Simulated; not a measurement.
Terminations of the (100) face of zinc-blende ZnSe against the chemical potential of Se. Δμ(Se) runs from -1.43 eV (Zn-rich) to 0 (Se-rich), a span set by the bulk's formation energy; reservoirs: trigonal Se, hcp Zn. Values are surface energies in J/m², without vibrational terms. Labels give the top and bottom planes; other terminations than these are not in the comparison. Both slabs are relaxed in a 1×1 surface cell, so the dimer and vacancy reconstructions that real ZnSe(100) forms, which lower the energy, are left out.

Calculation: PBE (plane waves to 420 eV, PAW).

Terminations: Se / Se (excess 1 Se); Zn / Zn (excess 1 Zn).

Q: Which termination is lowest at each limit, and at what surface energy?

A: Zn-rich: Zn / Zn (excess 1 Zn), 1.53 J/m²; Se-rich: Se / Se (excess 1 Se), 1.02 J/m².
